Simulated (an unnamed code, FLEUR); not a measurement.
A FLEUR input for a self-consistent single point of V3Cd (Pm-3m, 4 atoms in the cell) (DFT, LDA (Perdew-Zunger), all-electron FLAPW (FLEUR), scalar-relativistic valence):

Input of the input generator:

```
V3Cd FLAPW
&input film=f /
7.4320660810 0.0000000000 0.0000000000
0.0000000000 7.4320660810 0.0000000000
0.0000000000 0.0000000000 7.4320660810
1.0
1.0 1.0 1.0

4
23 0.0000000000 0.5000000000 0.5000000000 : 2.00
23 0.5000000000 0.0000000000 0.5000000000 : 2.00
23 0.5000000000 0.5000000000 0.0000000000 : 2.00
48 0.0000000000 0.0000000000 0.0000000000 : 0.00

&comp jspins=2 /
&exco xctyp='pz' /
&kpt div1=7 div2=7 div3=7 /
&end /
```

```xml
<?xml version="1.0" encoding="UTF-8" standalone="no"?>
<fleurInput fleurInputVersion="0.39">
   <comment>
      V3Cd FLAPW                                                                                          
   </comment>
   <calculationSetup>
      <cutoffs Kmax="4.1" Gmax="14.3" GmaxXC="14.3" numbands="0"/>
      <scfLoop itmax="60" minDistance="0.00001" maxIterBroyd="15" imix="Anderson" alpha="0.05" precondParam="0.0" spinf="2.0"/>
      <coreElectrons ctail="T" frcor="F" kcrel="0" coretail_lmax="0"/>
      <xcFunctional name="pz" relativisticCorrections="F"/>
      <magnetism jspins="2"/>
      <soc l_soc="F" theta="0.0" phi="0.0" spav="F"/>
      <expertModes spex="0" secvar="F"/>
      <geometryOptimization l_f="T" forcealpha="1.0" forcemix="BFGS" epsdisp="0.00001" epsforce="0.00001"/>
      <ldaU l_linMix="F" mixParam="0.05" spinf="1.0"/>
   </calculationSetup>
   <cell>
      <bzIntegration valenceElectrons="57.0" mode="gauss" fermiSmearingEnergy="0.00367493">
         <kPointListSelection listName="default-1"/>
         <!-- k-points included here -->
         <xi:include xmlns:xi="http://www.w3.org/2001/XInclude" href="kpts.xml"> </xi:include>
      </bzIntegration>
      <!-- symmetry operations included here -->
      <xi:include xmlns:xi="http://www.w3.org/2001/XInclude" href="sym.xml"> </xi:include>
      <bulkLattice scale="1.0">
         <bravaisMatrix>
            <row-1>    7.4320660810000003     0.0000000000000000     0.0000000000000000</row-1>
            <row-2>    0.0000000000000000     7.4320660810000003     0.0000000000000000</row-2>
            <row-3>    0.0000000000000000     0.0000000000000000     7.4320660810000003</row-3>
         </bravaisMatrix>
      </bulkLattice>
   </cell>
   <atomSpecies>
      <species name="Vanadium (2.000" element="V" atomicNumber="23">
         <mtSphere radius="2.45" gridPoints="847" logIncrement="0.014"/>
         <atomicCutoffs lmax="10" lnonsphr="8"/>
         <electronConfig flipSpins="F">
            <coreConfig>(1s1/2) (2s1/2) (2p1/2) (2p3/2)</coreConfig>
            <valenceConfig>(3s1/2) (3p1/2) (3p3/2) (4s1/2) (3d3/2) (3d5/2)</valenceConfig>
            <stateOccupation state="(3d3/2)" spinUp="0.7" spinDown="0.5"/>
            <stateOccupation state="(3d5/2)" spinUp="1.8" spinDown="0.0"/>
         </electronConfig>
         <energyParameters s="4" p="4" d="3" f="4"/>
         <lo type="SCLO" l="0" n="3" eDeriv="0"/>
         <lo type="SCLO" l="1" n="3" eDeriv="0"/>
      </species>
      <species name="Cadmium (Cd)" element="Cd" atomicNumber="48">
         <mtSphere radius="2.45" gridPoints="847" logIncrement="0.015"/>
         <atomicCutoffs lmax="10" lnonsphr="8"/>
         <electronConfig flipSpins="F">
            <coreConfig>(1s1/2) (2s1/2) (2p1/2) (2p3/2) (3s1/2) (3p1/2) (3p3/2) (4s1/2) (3d3/2) (3d5/2)</coreConfig>
            <valenceConfig>(4p1/2) (4p3/2) (5s1/2) (4d3/2) (4d5/2)</valenceConfig>
         </electronConfig>
         <energyParameters s="5" p="5" d="4" f="4"/>
         <lo type="SCLO" l="1" n="4" eDeriv="0"/>
         <lo type="HELO" l="2" n="5" eDeriv="0"/>
      </species>
   </atomSpecies>
   <atomGroups>
      <atomGroup species="Vanadium (2.000">
         <relPos label="                   1">.0000000000 1.000/2.000 1.000/2.000</relPos>
         <relPos label="                   2">1.000/2.000 .0000000000 1.000/2.000</relPos>
         <relPos label="                   3">1.000/2.000 1.000/2.000 .0000000000</relPos>
         <force calculate="T" relaxXYZ="TTT"/>
      </atomGroup>
      <atomGroup species="Cadmium (Cd)">
         <relPos label="                   4">.0000000000 .0000000000 .0000000000</relPos>
         <force calculate="T" relaxXYZ="TTT"/>
      </atomGroup>
   </atomGroups>
   <output dos="F" band="F" slice="F">
      <checks vchk="F" cdinf="F"/>
      <bandDOS minEnergy="-.5*Htr" maxEnergy="0.5*Htr" sigma="0.015" storeEVData="T"/>
      <vacuumDOS vacdos="F" integ="F" star="F" nstars="0" locx1="0.0" locy1="0.0" locx2="0.0" locy2="0.0" nstm="0" tworkf="0.0"/>
      <unfoldingBand unfoldBand="F" supercellX="1" supercellY="1" supercellZ="1"/>
      <plotting iplot="0" polar="F">
         <plot TwoD="T" vec1="  1.0  0.0  0.0" vec2="  0.0  1.0  0.0" vec3="  0.0  0.0  1.0" zero="  0.0  0.0  0.0" file="plot"/>
      </plotting>
      <chargeDensitySlicing numkpt="0" minEigenval="0.0" maxEigenval="0.0" nnne="0" pallst="F"/>
      <specialOutput eonly="F"/>
      <magneticCircularDichroism mcd="F" energyLo="-10.0" energyUp="0.0"/>
   </output>
  <!-- We include the file relax.xml here to enable relaxations (see documentation) -->
  <xi:include xmlns:xi="http://www.w3.org/2001/XInclude" href="relax.xml"> <xi:fallback/> </xi:include>
</fleurInput>
```

Q: Write the same calculation as an input for the unnamed code.

A: This is the input that was run; spellings and numerical settings could be chosen otherwise.

Unnamed-code input:
```yaml
# V3Cd
crystal:
  lattice:
    - [3.932880, 0.000000, 0.000000]
    - [0.000000, 3.932880, 0.000000]
    - [0.000000, 0.000000, 3.932880]
  atoms:
    - { symbol: V, position_ang: [0.000000, 1.966440, 1.966440], spin: 2.0 }
    - { symbol: V, position_ang: [1.966440, 0.000000, 1.966440], spin: 2.0 }
    - { symbol: V, position_ang: [1.966440, 1.966440, 0.000000], spin: 2.0 }
    - { symbol: Cd, position_ang: [0.000000, 0.000000, 0.000000] }
kpoints:
  mp_grid: { grid: [7, 7, 7] }
hamiltonian:
  xc: lda
  pseudopotentials: { paw: { folder: ./paw }, kind: paw }
magnetization:
  spin_polarized: true
scf:
  occupations: { method: gaussian, width: 0.0073 Ry }
output:
  forces: true
  eigenvalues: true
  stress: true
```

Basis settings and potentials, where a program has them, do not carry over. This input uses DFT, LDA (PW92), plane waves, PAW files made with PBE. LDA parametrisations can differ slightly between programs. The width in Ry is rounded to four decimals. Both were run: size of the net moment 0.00 μB/atom in FLEUR and 0.00 in the unnamed code.

On FLEUR: the starting cell comes from a database of computed structures (which also holds hypothetical and non-ambient phases and stackings), without a prior relaxation at this level. The starting moments vanished: the run ended non-magnetic, which need not be the lowest state. Values depend on the basis (sphere radii, cutoffs, local orbitals), which need not be converged.

On the unnamed code: the starting cell comes from a database of computed structures (which also holds hypothetical and non-ambient phases and stackings), without a prior relaxation at this level. The starting moments vanished: the run ended non-magnetic, which need not be the lowest state. The program warned that a starting moment was not kept. With a pressure of about -13 GPa the cell is away from its equilibrium volume at this level.
